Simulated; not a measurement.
Band structure of V2GeC (P6_3/mmc, 8 atoms in the cell).

```yaml
crystal:
  lattice:
    - [3.00529, 0.00000, 0.00000]
    - [-1.50265, 2.60266, 0.00000]
    - [0.00000, 0.00000, 12.02357]
  atoms:
    - { symbol: V, position: [0.66667, 0.33333, 0.58915] }
    - { symbol: V, position: [0.33333, 0.66667, 0.41085] }
    - { symbol: V, position: [0.33333, 0.66667, 0.08915] }
    - { symbol: V, position: [0.66667, 0.33333, 0.91085] }
    - { symbol: Ge, position: [0.66667, 0.33333, 0.25000] }
    - { symbol: Ge, position: [0.33333, 0.66667, 0.75000] }
    - { symbol: C, position: [0.00000, 0.00000, 0.50000] }
    - { symbol: C, position: [0.00000, 0.00000, 0.00000] }
```

Method: LDA (PW92), PAW files made with PBE (plane waves).

Settings: kpoints.mp_grid.grid = 9 9 2; hamiltonian.xc = lda; hamiltonian.pseudopotentials = {kind: paw} (the program's default PAW files); scf.occupations.method = fermi_dirac; scf.occupations.width = 0.05 eV; kpoints.band_path.npoints = 8.

The starting cell comes from a database of computed structures (which also holds hypothetical and non-ambient phases and stackings), without a prior relaxation at this level. Spin polarisation is off.

Levels in eV from the Fermi level, bands 41 to 48:
```tsv
point	41	42	43	44	45	46	47	48
Γ	-0.69	-0.65	-0.65	-0.33	0.04	0.04	0.29	0.29
M	-2.62	-2.34	0.00	0.85	0.91	0.97	1.07	1.18
K	-2.88	-2.84	-1.39	-0.06	0.17	0.17	0.77	0.77
A	-0.68	-0.68	-0.47	-0.47	0.16	0.16	0.16	0.16
L	-2.43	-2.43	0.32	0.32	0.97	0.97	1.16	1.16
H	-2.85	-2.85	-0.77	-0.77	0.08	0.08	1.12	1.12
```

Bands cross the Fermi level along this path, so the cell is metallic at this level.

Keys are those of the program.
